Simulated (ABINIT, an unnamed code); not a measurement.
An unnamed-code input for a self-consistent single point of Mg₂ZnP₂ (P3m1, 5 atoms in the cell) (DFT, PBEsol, plane waves, PAW files made with PBE):

Unnamed-code input:
```yaml
crystal:
  lattice:
    - [4.107196, 0.000000, 0.000000]
    - [-2.053598, 3.556937, 0.000000]
    - [0.000000, 0.000000, 6.695698]
  atoms:
    - { symbol: Mg, position: [0.666667, 0.333333, 0.634150] }
    - { symbol: Mg, position: [0.333333, 0.666667, 0.994270] }
    - { symbol: Zn, position: [0.000000, 0.000000, 0.361420] }
    - { symbol: P, position: [0.000000, 0.000000, 0.766710] }
    - { symbol: P, position: [0.666667, 0.333333, 0.243450] }
kpoints:
  mp_grid: { grid: [6, 6, 4] }
hamiltonian:
  xc: pbesol
  pseudopotentials: { paw: { folder: ./paw }, kind: paw }
scf:
  occupations: { method: fixed }
output:
  forces: true
  eigenvalues: true
  stress: true
```

**Question.** Translate this input to ABINIT.

**Answer.** One input that does it (others would too):

```
# Mg2ZnP2, JTH v2.0 PBE PAW
pp_dirpath "./"
pseudos "Mg.GGA_PBE-JTH.xml, Zn.GGA_PBE-JTH.xml, P.GGA_PBE-JTH.xml"
acell 3*1.0 Angstrom
rprim
         4.1071965344   -0.0000001240    0.0000000000
        -2.0535981598    3.5569365992    0.0000000000
         0.0000000000    0.0000000000    6.6956980000
natom 5
ntypat 3
znucl 12 30 15
typat 1 1 2 3 3
xred
         0.6666666667    0.3333333333    0.6341500000
         0.3333333333    0.6666666667    0.9942700000
         0.0000000000    0.0000000000    0.3614200000
         0.0000000000    0.0000000000    0.7667100000
         0.6666666667    0.3333333333    0.2434500000
ecut 30
pawecutdg 60
pawxcdev 0
ixc -116133
occopt 1
nband 25
kptopt 1
ngkpt 6 6 4
nshiftk 1
shiftk 0 0 0
nstep 60
tolvrs 1.0e-12
diemac 12
prtwf 0
prtden 0
enunit 1
```

Basis settings and potentials, where a program has them, do not carry over. This input uses DFT, PBEsol, plane waves, PAW (JTH v2.0 PBE PAW, files made for PBE).

The starting cell comes from a database of computed structures (which also holds hypothetical and non-ambient phases and stackings), without a prior relaxation at this level. Its lattice was rescaled by a random factor within 2.5 % of one.
